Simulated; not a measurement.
A 32-atom cell of Rh on the Cu site in fcc Cu, charge 0, off equilibrium (a step of a relaxation). Computed with PBE, PAW (plane waves to 420 eV). 6×6×6 shifted k-points, no spin polarisation. The relaxation began from host sites. No random moves were made, so the site's symmetry is held.

```
32
Lattice="7.260 0.000 0.000 0.000 7.260 0.000 0.000 0.000 7.260" Properties=species:S:1:pos:R:3 pbc="T T T"
Rh     0.000     0.000     0.000
Cu     0.000     1.815     1.815
Cu     1.815     0.000     1.815
Cu     1.815     1.815     0.000
Cu     0.000     0.000     3.630
Cu     0.000     1.815     5.445
Cu     1.815     0.000     5.445
Cu     1.815     1.815     3.630
Cu     0.000     3.630     0.000
Cu     0.000     5.445     1.815
Cu     1.815     3.630     1.815
Cu     1.815     5.445     0.000
Cu     0.000     3.630     3.630
Cu     0.000     5.445     5.445
Cu     1.815     3.630     5.445
Cu     1.815     5.445     3.630
Cu     3.630     0.000     0.000
Cu     3.630     1.815     1.815
Cu     5.445     0.000     1.815
Cu     5.445     1.815     0.000
Cu     3.630     0.000     3.630
Cu     3.630     1.815     5.445
Cu     5.445     0.000     5.445
Cu     5.445     1.815     3.630
Cu     3.630     3.630     0.000
Cu     3.630     5.445     1.815
Cu     5.445     3.630     1.815
Cu     5.445     5.445     0.000
Cu     3.630     3.630     3.630
Cu     3.630     5.445     5.445
Cu     5.445     3.630     5.445
Cu     5.445     5.445     3.630
```

**Question.** Which atoms (counted from 1) feel the largest forces, and how much energy is released by the end of this relaxation?

**Answer.** 
```
atom     Fx     Fy     Fz  size (eV/Å)
----  -----  -----  -----  -----------
Cu2    0.00   0.18   0.18         0.25
Cu3    0.18   0.00   0.18         0.25
Cu4    0.18   0.18   0.00         0.25
Cu6    0.00   0.18  -0.18         0.25
Cu7    0.18   0.00  -0.18         0.25
Cu14   0.00  -0.18  -0.18         0.25
Cu12   0.18  -0.18   0.00         0.25
Cu10   0.00  -0.18   0.18         0.25
Cu28  -0.18  -0.18   0.00         0.25
Cu23  -0.18   0.00  -0.18         0.25
Cu19  -0.18   0.00   0.18         0.25
Cu20  -0.18   0.18   0.00         0.25
```
Relaxation lowers the energy by 0.035 eV.
